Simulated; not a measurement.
Take Ge in the diamond structure (space group Fd-3m, No. 227; a = 5.6762 Å) as the base.

Structures relaxed with DFT with PBEsol, PAW potentials and a 420 eV plane-wave cutoff, no SOC.

Base:

Simulated powder pattern, Mo Kα, λ = 0.71073 Å (kinematic, ideal powder, no thermal factors, no anomalous dispersion; the 8 strongest lines at most, above 2 %, up to 2θ = 40°):

| 2θ (°) | I/Imax (%) | hkl |
|---|---|---|
| 12.45 | 100 | (111) |
| 20.40 | 83 | (220) |
| 23.97 | 52 | (311) |
| 29.01 | 15 | (400) |
| 31.67 | 22 | (331) |
| 35.72 | 29 | (422) |
| 37.97 | 16 | (333) |

It is then changed as follows: an isotropic linear strain of +2.50 %; the atoms relax in the strained cell.

Where do the lines fall after the change?


Simulated powder pattern, Mo Kα, λ = 0.71073 Å (kinematic, ideal powder, no thermal factors, no anomalous dispersion; the 8 strongest lines at most, above 2 %, up to 2θ = 40°):

```
2θ (°)  I/Imax (%)    hkl
------  ----------  -----
12.15          100  (111)
19.90           83  (220)
23.38           53  (311)
28.28           15  (400)
30.88           22  (331)
34.82           30  (422)
37.01           16  (333)
```

The indices refer to the base's conventional cell; one index is shown for lines that coincide.

No phonon test of stability was made.
